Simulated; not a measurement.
For Ga2O3 (model structure, started from the Bi2Te3 type, R-3m, No. 166, 5 atoms in the cell), LDA (PAW) gives:

```
Property                              Result
------------------------------  ------------
equilibrium lattice constant a       2.962 Å
lattice parameter c                 20.621 Å
bulk modulus B0                     39.4 GPa
cohesive energy                 5.67 eV/atom
band gap                             2.64 eV
```

Q: What does r²SCAN (PAW) give for the same quantities?

A: 
- lattice constant a: 2.985 Å (goes up by 0.8 %)
- lattice parameter c: 21.445 Å (rises by 4.0 %)
- bulk modulus: 25.2 GPa (falls by 36 %)
- cohesive energy: 4.74 eV/atom (falls by 0.93 eV/atom)
- band gap: 3.34 eV (grows)

Changes are worked out from the printed values.

Unless a cell is named, each level is at its own relaxed cell (LDA 10.45, r²SCAN 11.03 Å³/atom).

Levels without +SOC have no spin–orbit coupling; where heavier elements are present it shifts gaps, mostly down, and can invert bands. Density-functional gaps are differences of (generalised) Kohn–Sham levels.

Caveats: the bulk modulus is −V dP/dV from two relaxed cells at ±2 % in volume (LDA, r²SCAN). The program's density-functional and Hartree–Fock values are scalar-relativistic unless marked +SOC, with PAW data made under PBE.

A model structure was made by putting elements into a prototype or built by hand; it is no filed structure, need not be a known phase, and can be a saddle point held by its symmetry.
